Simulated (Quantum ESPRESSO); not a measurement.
# Refining one setting for Zr (P6_3/mmc, 2 atoms in the cell)

```yaml
crystal:
  lattice:
    - [3.28717, 0.00000, 0.00000]
    - [-1.64359, 2.84677, 0.00000]
    - [0.00000, 0.00000, 5.24877]
  atoms:
    - { symbol: Zr, position: [0.33333, 0.66667, 0.25000] }
    - { symbol: Zr, position: [0.66667, 0.33333, 0.75000] }
```

Method: PBE, PseudoDojo standard norm-conserving (PBE) pseudopotentials (plane waves; Quantum ESPRESSO).

The starting cell comes from a database of computed structures (which also holds hypothetical and non-ambient phases and stackings), without a prior relaxation at this level. Its lattice was rescaled by a random factor within 2.5 % of one. In the base run, with a pressure of about -4 GPa the cell is away from its equilibrium volume at this level.

Held fixed: occupations = smearing; smearing = cold; degauss = 0.0073499 Ry; potentials = {Zr: Zr.upf}; K_POINTS = automatic 9 9 5 0 0 0; conv_thr = 1e-11 Ry; mixing_beta = 0.4.

ΔF is the free energy per atom less that of the last row (140 Ry).

```json
[
 {"ecutwfc": "28 Ry", "ΔF (meV/atom)": "3243.5", "pressure (GPa)": "-58.26", "plane waves": "836", "iterations": "11"},
 {"ecutwfc": "35 Ry", "ΔF (meV/atom)": "1125.2", "pressure (GPa)": "-32.57", "plane waves": "1182", "iterations": "11"},
 {"ecutwfc": "42 Ry", "ΔF (meV/atom)": "317.7", "pressure (GPa)": "-15.65", "plane waves": "1545", "iterations": "11"},
 {"ecutwfc": "49 Ry", "ΔF (meV/atom)": "68.5", "pressure (GPa)": "-7.65", "plane waves": "1930", "iterations": "11"},
 {"ecutwfc": "56 Ry", "ΔF (meV/atom)": "10.4", "pressure (GPa)": "-4.87", "plane waves": "2394", "iterations": "11"},
 {"ecutwfc": "63 Ry", "ΔF (meV/atom)": "1.47", "pressure (GPa)": "-4.20", "plane waves": "2826", "iterations": "11"},
 {"ecutwfc": "70 Ry", "ΔF (meV/atom)": "0.83", "pressure (GPa)": "-4.12", "plane waves": "3309", "iterations": "11"},
 {"ecutwfc": "80 Ry", "ΔF (meV/atom)": "0.59", "pressure (GPa)": "-4.13", "plane waves": "4041", "iterations": "11"},
 {"ecutwfc": "91 Ry", "ΔF (meV/atom)": "0.42", "pressure (GPa)": "-4.12", "plane waves": "4902", "iterations": "10"},
 {"ecutwfc": "105 Ry", "ΔF (meV/atom)": "0.28", "pressure (GPa)": "-4.13", "plane waves": "6054", "iterations": "11"},
 {"ecutwfc": "122 Ry", "ΔF (meV/atom)": "0.11", "pressure (GPa)": "-4.13", "plane waves": "7569", "iterations": "11"},
 {"ecutwfc": "140 Ry", "ΔF (meV/atom)": "0.00", "pressure (GPa)": "-4.13", "plane waves": "9324", "iterations": "11"}
]
```

Pressure within 0.05 GPa of the last row: from ecutwfc = 70 Ry on; the one before it is off by 0.076 GPa. The value it settles on is -4.13 GPa at this level of theory and with the other settings as held.
